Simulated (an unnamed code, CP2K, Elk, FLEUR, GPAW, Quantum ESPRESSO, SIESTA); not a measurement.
**Code comparison for LiF (Fm-3m, 2 atoms in the cell)**

Self-consistent single point.

```
CELL_PARAMETERS angstrom
      0.00000     2.01803     2.01803
      2.01803     0.00000     2.01803
      2.01803     2.01803     0.00000
ATOMIC_POSITIONS crystal
  Li 0.00000 0.00000 0.00000
  F  0.50000 0.50000 0.50000
```

Shared settings, as the unnamed code writes them: kpoints.mp_grid.grid = 9 9 9; scf.occupations.method = fixed. Potentials and cutoffs stand in the table.

```json
[
 {"code": "GPAW", "model": "PBEsol, GPAW PAW datasets PBEsol (made by gpaw-setup)", "gap on the mesh (eV)": "8.832", "cutoff": "950 eV"},
 {"code": "Quantum ESPRESSO", "model": "PBEsol, SSSP 1.1.2 efficiency (PBE) pseudopotentials", "gap on the mesh (eV)": "8.789", "cutoff": "40 Ry"},
 {"code": "CP2K", "model": "PBEsol, GPW, DZVP-MOLOPT-SR-GTH basis, GTH-PBE potentials (GTH_POTENTIALS)", "gap on the mesh (eV)": "8.804", "cutoff": "grid 550 Ry"},
 {"code": "SIESTA", "model": "GGA PBEsol, numerical atomic orbitals TZP, PseudoDojo PBEsol standard norm-conserving potentials (rewritten from UPF to PSML)", "gap on the mesh (eV)": "8.820", "cutoff": "grid 400 Ry"},
 {"code": "Elk", "model": "PBEsol, all-electron FP-LAPW, Elk's shipped species files, default APW+lo basis", "gap on the mesh (eV)": "8.881", "cutoff": "rgkmax 7"},
 {"code": "unnamed code", "model": "PBEsol, PAW files made with PBE", "gap on the mesh (eV)": "8.865", "cutoff": "420 eV"},
 {"code": "FLEUR", "model": "PBEsol, all-electron FLAPW (FLEUR), scalar-relativistic valence", "gap on the mesh (eV)": "9.154", "cutoff": "Kmax 4.5 1/bohr"}
]
```

Gaps are read on the mesh.

The spread over the programs that give each value: gap on the mesh within 0.365 eV.

CP2K and SIESTA use small atom-centred bases, whose incompleteness enters pressures, forces and empty levels differently from a plane-wave cutoff. Elk and FLEUR treat all electrons, but the usual bases taken here (sphere radii, linearisation, local orbitals, empty states) were not tested for convergence, so the values are no reference for the others. In the gap, FLEUR (by 0.323) lies more than 0.12 eV from the median of the plane-wave programs.

The starting cell comes from a database of computed structures (which also holds hypothetical and non-ambient phases and stackings), without a prior relaxation at this level. Its lattice was rescaled by a random factor within 2.5 % of one.

Left out of this page: ABINIT (with a known weakness of the program).

Keys are those of the unnamed code.
